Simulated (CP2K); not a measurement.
**Convergence study of shifted k-point meshes for KZnF3 (P4mm, 5 atoms in the cell)**

```
KZnF3
1.0
    4.06215     0.00000     0.00000
    0.00000     4.06215     0.00000
    0.00000     0.00000     4.06215
K Zn F
1 1 3
Cartesian
  0.00000   0.00000   0.05000
  2.03107   2.03107   2.03107
  2.03107   0.00000   2.03107
  0.00000   2.03107   2.03107
  2.03107   2.03107   0.00000
```

Method of the run: PBE, GPW, DZVP-MOLOPT-SR-GTH basis, GTH-PBE potentials (GTH_POTENTIALS) (CP2K).

Base settings: CUTOFF = 600 Ry; REL_CUTOFF = 60 Ry; SMEAR/METHOD = FERMI_DIRAC; ELECTRONIC_TEMPERATURE = 116.05 K; KPOINTS/SCHEME = MONKHORST-PACK 3 3 3; XC_FUNCTIONAL = PBE; K/BASIS_SET = DZVP-MOLOPT-SR-GTH-q9; K/POTENTIAL = GTH-PBE-q9; Zn/BASIS_SET = DZVP-MOLOPT-SR-GTH-q12; Zn/POTENTIAL = GTH-PBE-q12.

Shifted meshes do not hold Γ, so a gap read on them misses any band edge there.

Only quantities that move along the ladder and can be compared are tabulated.

The starting cell has typed, rounded lattice constants, without a prior relaxation at this level. Its lattice was rescaled by up to half a per cent. One atom was moved a little off its site on purpose. Values carry the incompleteness of an atom-centred basis. In the base run, with a pressure of about 4 GPa the cell is away from its equilibrium volume at this level.

```csv
KPOINTS/SCHEME,free energy less the last step's (meV/atom),gap on the mesh (eV)
MONKHORST-PACK 2 2 2,6.62,7.422
MACDONALD 3 3 3 0.1666666667 0.1666666667 0.1666666667,-0.02,5.190
MONKHORST-PACK 4 4 4,-0.01,4.976
MACDONALD 5 5 5 0.1 0.1 0.1,0.00,4.376
MONKHORST-PACK 6 6 6,0.00,4.368
MACDONALD 7 7 7 0.07142857143 0.07142857143 0.07142857143,0.00,4.119
MONKHORST-PACK 8 8 8,0.00,4.141
MACDONALD 9 9 9 0.05555555556 0.05555555556 0.05555555556,0.00,4.009
MONKHORST-PACK 10 10 10,0.00,4.034
MACDONALD 11 11 11 0.04545454545 0.04545454545 0.04545454545,0.00,3.952
```

Coarsest KPOINTS/SCHEME that holds the free energy within 5 meV/atom of the last step, with all finer ones: MACDONALD 3 3 3 0.1666666667 0.1666666667 0.1666666667; the step before is off by 6.6 meV/atom.

The gap on the mesh jumps up and down from mesh to mesh; it is no smooth measure of convergence.
